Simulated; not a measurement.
cubic perovskite BaTiO3, (001) cell, strained to BaTiO3 +3.0% (BaTiO3 held in this type, which need not be the stable form; untilted and non-polar, as the cell's symmetry holds it, where a distortion can lie lower; held in plane at the lattice of BaTiO3 strained by +3 %): strain +3.00 and +3.00 % in plane, -1.99 % along the normal after relaxing.

```xyz
5
Lattice="4.1399 0.0000 0.0000 0.0000 4.1399 0.0000 0.0000 0.0000 3.9394" Properties=species:S:1:pos:R:3 pbc="T T T"
Ba     0.0000     0.0000     0.0000
O      2.0699     2.0699     0.0000
Ti     2.0699     2.0699     1.9697
O      2.0699     0.0000     1.9697
O      0.0000     2.0699     1.9697
```

Methods: PBE (plane waves to 420 eV, PAW); r2SCAN (plane waves to 500 eV, PAW); PBE with spin-orbit coupling (plane waves to 420 eV, PAW); HSE06 (plane waves to 420 eV, PAW); HSE06 with spin-orbit coupling (plane waves to 420 eV, PAW). Geometries and values that name no level are of the first. Values not marked SOC have no spin–orbit coupling; the runs are not spin-polarised; PBE gaps are too small against experiment. Its k-point mesh 8×8×8, Fermi–Dirac width 0.01 eV. HSE06 ran on meshes of its own (5×5×5, 4×4×4); its edges and gaps are taken over the mesh and over extra points off it, mostly where PBE has its edges.

All levels ran on one geometry.

| level | mesh | gap (eV) | valence edge over the mean potential (eV) | conduction edge (eV) |
|---|---|---|---|---|
| PBE | 8×8×8 | 1.61 | 4.29 | 5.89 |
| r2SCAN | 8×8×8 | 1.93 | 3.98 | 5.91 |
| HSE06 | 5×5×5 | 2.98 | 3.27 | 6.25 |
| PBE+SOC | 8×8×8 | 1.60 | 4.29 | 5.89 |
| HSE06+SOC | 4×4×4 | 2.96 | 3.27 | 6.24 |
